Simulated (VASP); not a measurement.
## ZnS: band gap against strain

ZnS (zinc blende, F-43m, 20.135 Å³/atom at rest, cube axes along x, y and z) under a strain ε along a cube axis (axis z), the other axes held. PBE in VASP (plane waves, PAW), 480 eV, 10×10×10 Γ-centred mesh, Gaussian smearing 0.05 eV; ions are relaxed within the symmetry of each cell. Gaps are the smallest on the run's k-mesh, which can miss an edge that lies off it, without spin-orbit coupling; in all rows the valence edge lies at Γ and the conduction edge at Γ.

Here s stands for strain and Eg for gap.

```
strain (%)  gap (eV)
----------  --------
0.00           2.025
0.50           1.998
1.00           1.970
1.50           1.943
3.00               ?
```

Problem. Using a straight line, estimate the missing Eg at s = 3.00 from the other rows, showing the fit.

Solution. Means: s 0.75000, Eg 1.9840. About the means, the sum of products is -0.068500 and the sum of squares of s is 1.2500; the slope is their ratio. Least squares gives Eg = 2.0251 - 0.05480·s. Residuals (row less fit): -0.0001, 0.0003, -0.0003, 0.0001; standard error 0.0003 (degrees of freedom: 2). Over these rows the gap moves by -5.5 ± 0.03 eV per unit strain. At the withheld row, Eg = 2.0251 - 0.05480 × 3.0 = 1.8607 eV. The calculation gives 1.860 eV, 0.0007 eV below the prediction (0.4 % of the range of Eg in the table). The row lies outside the fitted rows, so this is an extrapolation. The fitted rows scatter only by rounding.

Rows are the converged runs of the series near zero and its far end; series whose fitted rows scatter by over a few per cent of the range, as at a crossing or softening among them, aren't shown in this form. Most that stay on the fit to the last digits aren't either.
